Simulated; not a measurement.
A bare Li wire along [111], 31 atoms a period, relaxed period 3.019 Å, atoms relaxed at zero strain only. Under strain they keep their fractional positions, so the wire doesn't contract or widen sideways.

| strain | energy (meV a period) | axial force (nN) |
|---|---|---|
| -0.015 | +16.4 | -1.14 |
| +0.015 | +13.3 | +0.96 |

All values below come from PBE (plane waves to 420 eV, PAW). Mesh 1×1×22. No spin polarisation. It repeats along c; a and b span vacuum. An idealised model, cut from the bulk lattice. In the unstrained relaxation, only distortions within the start's symmetry and period were free. Buckling under compression is shut out by symmetry and the short period. Energies are free energies at a Fermi–Dirac width of 0.05 eV, from the unstrained cell.

Largest distance between nuclei across the axis 14.5 Å.

Problem. Work out the axial stiffness dF/dε in two ways, and what it means for a modulus.

Solution. From the forces: (+0.96 − (-1.14))/0.030 = 70.0 nN. From the energies: (E₊ + E₋)/(ε² c) = 0.0297 eV/(0.015² × 3.019 Å) = 43.72 eV/Å = 70.0 nN. The two agree to within 1 %. Since the wire's width was held, this is an upper bound on the stiffness of a wire free to contract sideways, and the moduli below are not true Young's moduli. A modulus needs an area, which is a convention at this size: a disc as wide as the nuclei (14.5 Å) gives 42 GPa, one 2.5 Å wider 31 GPa.
